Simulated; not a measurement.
Consider MoSi2 (space group I4/mmm, No. 139; a = 3.217 Å, c = 7.875 Å; relaxed with 0.1 eV smearing). Axes: x, y, z lie along a, b, c of the conventional cell.

Computed with plane-wave PAW DFT at the PBE level (unnamed code 420 eV), scalar-relativistic without spin-orbit coupling, earlier PAW set.

For the base:

```
Property    Value
--------  -------
Pressure  0.0 GPa
Band gap     zero
```

One thing is altered: the cell is stretched by 0.47 % along x with no lateral relaxation; the atoms relax in the strained cell.

Q: How does this affect the energy relative to the base?

A: The energy increases by 0.4 meV/atom.

Q: What happens to the pressure?

A: The pressure (mean of the normal stresses, compression positive) goes from zero to -0.9 GPa.

Q: Predict the new band gap.

A: The band gap stays zero.

No phonon test of stability was made. All final runs are without spin polarisation.
